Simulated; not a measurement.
wurtzite AlN, (10-10) cell, strained to ZnO (held in plane at the lattice of ZnO): strain +4.77 and +5.49 % in plane, -2.71 % along the normal after relaxing.

```yaml
crystal:
  lattice:
    - [3.27949, 0.00000, 0.00000]
    - [0.00000, 5.29381, 0.00000]
    - [0.00000, 0.00000, 5.27507]
  atoms:
    - { symbol: Al, position: [0.00000, 0.99998, 0.00160] }
    - { symbol: N, position: [0.00000, 0.37602, 0.00688] }
    - { symbol: Al, position: [0.50000, 0.49998, 0.16506] }
    - { symbol: N, position: [0.50000, 0.87602, 0.15979] }
    - { symbol: Al, position: [0.50000, 0.99998, 0.50160] }
    - { symbol: N, position: [0.50000, 0.37602, 0.50688] }
    - { symbol: Al, position: [0.00000, 0.49998, 0.66506] }
    - { symbol: N, position: [0.00000, 0.87602, 0.65979] }
```

Levels used, each named beside its values: PBE (plane waves to 420 eV, PAW); r2SCAN (plane waves to 500 eV, PAW); PBE with spin-orbit coupling (plane waves to 420 eV, PAW); HSE06 (plane waves to 420 eV, PAW); HSE06 with spin-orbit coupling (plane waves to 420 eV, PAW). Geometries and values that name no level are of the first. Values not marked SOC have no spin–orbit coupling; PBE gaps are too small against experiment. Its k-point mesh 9×6×6, Fermi–Dirac width 0.01 eV. HSE06 ran on meshes of its own (6×4×4, 5×3×3); its edges and gaps are taken over the mesh and over extra points off it, mostly where PBE has its edges.

All levels ran on one geometry.

```tsv
level	mesh	gap (eV)	valence edge over the mean potential (eV)	conduction edge (eV)
PBE	9×6×6	3.17	3.27	6.43
r2SCAN	9×6×6	3.77	3.02	6.79
HSE06	6×4×4	4.46	2.36	6.82
PBE+SOC	9×6×6	3.17	3.27	6.43
HSE06+SOC	5×3×3	4.47	2.36	6.83
```
